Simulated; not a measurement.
Response to strain in Rh

Consider Rh in the fcc (Cu type) structure (space group Fm-3m, No. 225; a = 3.832 Å; relaxed with 0.1 eV smearing). Axes: x, y, z lie along the cube axes.

Strains are applied to the cell and any free atomic positions relax; under biaxial strain the out-of-plane vector relaxes too.

The values are results of Kohn–Sham DFT with the PBE functional, run with PAW and 420 eV plane waves, without spin-orbit coupling, not measurements.

Notes on the quantities. energy relative to the base: free energy F.

```json
[
 {"biaxial strain, plane normal [111], relaxed out of plane (%)": "-2.5", "energy relative to the base (meV/atom)": "33.9"},
 {"biaxial strain, plane normal [111], relaxed out of plane (%)": "-2.08", "energy relative to the base (meV/atom)": "23.1"},
 {"biaxial strain, plane normal [111], relaxed out of plane (%)": "-1.67", "energy relative to the base (meV/atom)": "?"},
 {"biaxial strain, plane normal [111], relaxed out of plane (%)": "-1.25", "energy relative to the base (meV/atom)": "8.1"},
 {"biaxial strain, plane normal [111], relaxed out of plane (%)": "-0.83", "energy relative to the base (meV/atom)": "3.5"},
 {"biaxial strain, plane normal [111], relaxed out of plane (%)": "-0.42", "energy relative to the base (meV/atom)": "0.9"},
 {"biaxial strain, plane normal [111], relaxed out of plane (%)": "0", "energy relative to the base (meV/atom)": "0.0"}
]
```

Problem. Fit ΔE = Aε² + Bε³ (ε in %) to the rows shown and predict the withheld row.

Solution. Least squares on the printed values gives A = 4.93 and B = -0.20 meV/atom (largest residual 0.0 meV/atom); this predicts 14.7 meV/atom, and the run gives 14.6 meV/atom, in agreement.

Whether these cells are dynamically stable was not tested. All final runs are without spin polarisation.
